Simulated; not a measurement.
**Cd2SnO4 (Imma, No. 74, 14 atoms in the cell; start mp-675857)**

All values below come from PBEsol (PAW).

Settings: plane-wave cutoff 520 eV, 8×8×8 k mesh, Fermi–Dirac smearing 0.01 eV, scalar-relativistic PAW data made under PBE.

Cell (relaxed with PBEsol):

Space group Imma (No. 74); a = 6.3990 Å, b = 6.4707 Å, c = 9.4309 Å, α = 90.00°, β = 90.00°, γ = 90.00°

| atom | site | symmetry | x | y | z |
|---|---|---|---|---|---|
| Cd | 4e | mm2 | 0.0000 | 0.7500 | 0.1399 |
| Cd | 4c | .2/m. | 0.2500 | 0.2500 | 0.2500 |
| Sn | 4b | 2/m.. | 0.0000 | 0.0000 | 0.5000 |
| O | 8i | .m. | 0.2817 | 0.2500 | 0.0002 |
| O | 8h | m.. | 0.0000 | 0.0108 | 0.2837 |
(The calculation used a cell of 14 atoms; values per cell refer to that cell.)

| Item | Result |
|---|---|
| band gap | 0.26 eV |
| smallest direct gap on the k points sampled | 0.27 eV |

Spin–orbit coupling is not included.

The computed numbers hold no vibrational or temperature effects.

The result took roughly 2.0 core-minutes.

A start named mp-… is a Materials Project structure, which need not be a measured phase.
